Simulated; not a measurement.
Worked example: zone-centre phonon calculation of AgI (Pm-3m, 2 atoms in the cell).

Method of the run: LDA (PW92), default PAW files made with PBE (plane waves).

```
CELL_PARAMETERS angstrom
      3.83573     0.00000     0.00000
      0.00000     3.83573     0.00000
      0.00000     0.00000     3.83573
ATOMIC_POSITIONS crystal
  Ag 0.00000 0.00000 0.00000
  I  0.50000 0.50000 0.50000
```

Reference input (self-consistent single point, DFT, LDA (PW92), plane waves, default PAW files made with PBE): basis.ecutwfc = 420 eV; kpoints.mp_grid.grid = 9 9 9; hamiltonian.xc = lda; hamiltonian.pseudopotentials = {kind: paw} (the program's default PAW files); scf.occupations.method = fermi_dirac; scf.occupations.width = 0.1 eV. This run's input differs from it in these lines:

Input:
```diff
@@ -10,3 +10,3 @@
 basis:
-  ecutwfc: 420.0 eV
+  ecutwfc: 210.0 eV
 kpoints:
@@ -18,6 +18,4 @@
   occupations: { method: fermi_dirac, width: 0.1 eV }
-output:
-  forces: true
-  eigenvalues: true
-  stress: true
+phonons:
+  method: dfpt
```

The program printed (abridged):

```
SCF iter   1: F=—  HF=-14801.681516 eV  |F-HF|=—  |Δ(HF+E_count)|=         —  Δρ=7.92e-2  dr2=1.88e0  ethr=1.77e-3  ⟨swp⟩=5.1  Hψ=6634  notcnv=0
all-band conjugate gradients solve this SCF's bands
preconditioner: auto → Resta (q_TF=auto, 2.531 Å⁻¹)
SCF iter   2: F=—  HF=-14800.703481 eV  |F-HF|=—  |Δ(HF+E_count)|=   9.78e-1  Δρ=2.07e-2  dr2=7.12e-2  ethr=1.77e-3  ⟨swp⟩=2.0  Hψ=3900  notcnv=0
   [... lines left out ...]
SCF iter   7: F=—  HF=-14800.665416 eV  |F-HF|=—  |Δ(HF+E_count)|=   3.69e-7  Δρ=6.09e-6  dr2=2.21e-8  ethr=1.73e-9  ⟨swp⟩=2.1  Hψ=3002  notcnv=0
SCF iter   8: F=—  HF=-14800.665416 eV  |F-HF|=—  |Δ(HF+E_count)|=   4.17e-9  Δρ=9.05e-7  dr2=4.09e-10  ethr=6.13e-11  ⟨swp⟩=2.1  Hψ=2048  notcnv=0
SCF iter   9: F=—  HF=-14800.665416 eV  |F-HF|=—  |Δ(HF+E_count)|=  1.22e-10  Δρ=1.57e-7  dr2=1.27e-11  ethr=1.14e-12  ⟨swp⟩=2.0  Hψ=2218  notcnv=0
SCF iter  10: F=-14800.665416 eV  HF=-14800.665416 eV  |F-HF|=0.00e0  |Δ(HF+E_count)|=  5.46e-12  Δρ=1.95e-8  dr2=1.60e-13  ethr=1.00e-12  ⟨swp⟩=5.0  Hψ=5762  notcnv=0
SCF 1 converged in 10 iterations: F = -14800.665416 eV  dr2 = 1.60e-13
DFPT response loops at Γ: preconditioner auto → Kerker (q_TF=auto, 2.531 Å⁻¹) (partly filled bands, converged f_vac=0.000) …
Free energy (F): -14800.665416 eV
Internal energy: -14800.657572 eV  (E = F + TS)
E sigma→0 (E₀):  -14800.661494 eV
Entropy (-TS):   -0.007844 eV (-3.922 meV/atom)
Fermi energy:    9.437527 eV
--- Phonons (Γ-DFPT): 2 representative perturbations + reference, on 75 of 729 k-points (Σ response iterations 6) ---
  k mesh reduced under 8 symmetry operations, with k and −k counted as one. Each operation leaves every solved perturbation unchanged …
  ASR residual: 1.139e-4 → 0.000e0 eV/Å²; symmetrization residual: 3.594e-5 eV/Å²
  ASR residual per site (eV/Å²): 6.57e-5 1.14e-4
  Γ frequencies (cm⁻¹): -89.73 -89.73 -89.73 0.00 0.00 0.00
  non-analytic LO–TO correction: not included (Born effective charges unavailable; polar crystals: no LO–TO splitting at Γ)
```

The run converged in 10 iterations. 

Summary of the result:
- Free energy E − TS (on the zero of these files): -14800.6654 eV
- Fermi level (on the code's own zero): 9.44 eV
- Zone-centre frequencies (cm⁻¹; negative means imaginary): -90, -90, -90, 0, 0, 0

The starting cell comes from a database of computed structures (which also holds hypothetical and non-ambient phases and stackings), without a prior relaxation at this level. Its lattice was rescaled by up to half a per cent. This is the CsCl-type structure, not the phase of AgI at ambient conditions. The cutoff of 210 eV is half the one recommended for these files, and the total energy is far from converged: at 420 eV the free energy is -14813.417 eV. The imaginary frequencies are therefore not converged values, and they don't show by themselves that this structure is unstable; repeat the phonon run at 420 eV or more before reading them so.
